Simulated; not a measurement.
Consider NaI in the rock salt structure (space group Fm-3m, No. 225; a = 6.402 Å). Axes: x, y, z lie along the cube axes.

Method: PBEsol (plane waves to 420 eV, PAW, without spin-orbit coupling).

For the base:

| Quantity | Value |
|---|---|
| Valley order | Γ 3.60 eV; X along ⟨100⟩ 4.47 eV; L along ⟨111⟩ 4.96 eV |
| Volume per atom | 32.80 Å³ |
| Pressure | 0.1 kbar |

Modification: biaxial strain +1.67 %, plane normal [111], relaxed out of plane (Cartesian); in-plane vectors clamped, the third vector and the atoms free.

### Question
Predict the new valley order.

### Answer
The valley order (the lowest conduction-band minima on the path, energy above the VBM, named in the base's zone) becomes Γ 3.45 eV; X along [001] 4.36 eV; L along [111] 4.78 eV; L along [1-11] 4.89 eV (base: Γ 3.60 eV; X along ⟨100⟩ 4.47 eV; L along ⟨111⟩ 4.96 eV).

### Question
Estimate the effect on the volume per atom.

### Answer
The volume per atom goes up by 0.57 Å³ (32.80 Å³ → 33.37 Å³).

### Question
What does the calculation give for the pressure after the change?

### Answer
The pressure (mean of the normal stresses, compression positive) drops by 2.84 kbar (0.1 kbar → -2.8 kbar).

With I present, leaving out spin-orbit coupling can change the band edges. The levels and masses belong to the bands next to the band gap. No phonon test of stability was made.

The program is a code for electronic structure.
